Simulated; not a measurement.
## A computed series for MgTe: response to strain

Start from MgTe in the zinc blende structure (space group F-43m, No. 216; a = 6.3681 Å). Axes: x, y, z lie along the cube axes.

Strains are applied to the cell and any free atomic positions relax; under biaxial strain the out-of-plane vector relaxes too.

All numbers come from LDA (plane waves to 420 eV, PAW, no SOC).

Candidates:
(a) biaxial strain −2.50 %, plane normal [001], relaxed out of plane
(b) biaxial strain −0.50 %, plane normal [001], relaxed out of plane
(c) biaxial strain −1.50 %, plane normal [001], relaxed out of plane
(d) biaxial strain −3.00 %, plane normal [001], relaxed out of plane
(e) biaxial strain +1.00 %, plane normal [001], relaxed out of plane

Problem. Order them by out-of-plane strain, lowest first.

Solution. (e) biaxial strain +1.00 %, plane normal [001], relaxed out of plane (-1.41 %), (b) biaxial strain −0.50 %, plane normal [001], relaxed out of plane (+0.71 %), (c) biaxial strain −1.50 %, plane normal [001], relaxed out of plane (+2.06 %), (a) biaxial strain −2.50 %, plane normal [001], relaxed out of plane (+3.37 %), (d) biaxial strain −3.00 %, plane normal [001], relaxed out of plane (+4.01 %)

No phonon test of stability was made.

The program is a code for electronic structure.
